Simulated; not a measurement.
Take AlN in the wurtzite structure (space group P6_3mc, No. 186; a = 3.1298 Å, c = 5.0173 Å) as the base.

Method: PBE (PAW; 420 eV plane waves; spin-orbit coupling left out), earlier PAW set.

Base values:

```
Item                                                Value
-----------------------------  --------------------------
Shortest interatomic distance                     1.902 Å
Band gap                                          4.04 eV
Electron mass                  0.28, 0.30, 0.30 mₑ (at Γ)
c/a ratio                                           1.603
Smallest direct gap                               4.04 eV
Gap character                                 direct at Γ
```

Now apply this change: full substitution Al → B; the structure is relaxed again.

Tabulated Pauling electronegativity and covalent radius: Al 1.61, 1.21 Å; B 2.04, 0.84 Å.

Problem. What does the calculation give for the shortest interatomic distance after the change?

Solution. The shortest interatomic distance decreases by 0.335 Å to 1.567 Å.

Problem. How does this affect the band gap?

Solution. The band gap grows by 1.18 eV (4.04 eV → 5.22 eV).

Problem. What does the calculation give for the electron mass after the change?

Solution. The electron mass (principal values) becomes 0.31, 0.51, 0.51 mₑ (at K) (base: 0.28, 0.30, 0.30 mₑ (at Γ)).

Problem. Predict the new c/a ratio.

Solution. The c/a ratio grows by 0.051, from 1.603 to 1.654.

Problem. Estimate the effect on the smallest direct gap.

Solution. The smallest direct gap rises by 4.195 eV, from 4.04 eV to 8.23 eV.

The gap character goes from direct at Γ to indirect, Γ → K.

Masses are band curvatures over ±0.01 Å⁻¹ around the edge. Stability against distortions was not tested.
